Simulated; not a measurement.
# PBE against r2SCAN: Se, tensor shear ε_xy = −0.91 %

Base system: Se (space group P3_121, No. 152; a = 4.535 Å, c = 5.041 Å; made of chains). Axes: x lies along a and z along c of the hexagonal cell.

(Cell as relaxed with PBE.)

Levels (PAW): PBE (420 eV, no spin-orbit coupling); r2SCAN (500 eV, no spin-orbit coupling).

Each level relaxes its own structure.

| base | PBE | r2SCAN |
|---|---|---|
| volume per atom | 29.92 Å³ | 29.25 Å³ |
| lattice parameter a | 8.569 bohr | 8.515 bohr |
| band gap | 1.04 eV | 1.33 eV |

The change: a pure shear with ε_xy = ε_yx = -0.0091, atoms relaxed at fixed cell.

```tsv
quantity	PBE	r2SCAN
band gap	1.27 eV	[?]
stress (xx, yy, zz, yz, xz, xy; compression positive)	(0.00, -0.01, 0.00, 0.00, 0.05, 0.04) GPa	[?]
shift of the gap caused by the change	+0.23 eV	[?]
smallest direct gap	1.39 eV	[?]
shortest interatomic distance	4.533 bohr	[?]
```

**Question.** Given the PBE results, estimate those of r2SCAN.

**Answer.** 
- band gap, r2SCAN: 1.48 eV
- stress (xx, yy, zz, yz, xz, xy; compression positive), r2SCAN: (0.01, 0.01, 0.01, 0.00, 0.09, 0.07) GPa
- shift of the gap caused by the change, r2SCAN: +0.15 eV
- smallest direct gap, r2SCAN: 1.65 eV
- shortest interatomic distance, r2SCAN: 4.486 bohr

PBE's band gap lies 0.21 eV below r2SCAN's; PBE's shift of the gap caused by the change lies 0.08 eV above r2SCAN's; PBE's smallest direct gap lies 0.26 eV below r2SCAN's; PBE's shortest interatomic distance lies 0.047 bohr above r2SCAN's (1.1 %). Neither level is exact; r2SCAN is the comparison here, not a measurement.

The cells carry an imposed strain or load. Whether these cells are dynamically stable was not tested. No dispersion term is included, though the crystal is made of layers, chains or molecules, so its spacings can come out too wide.
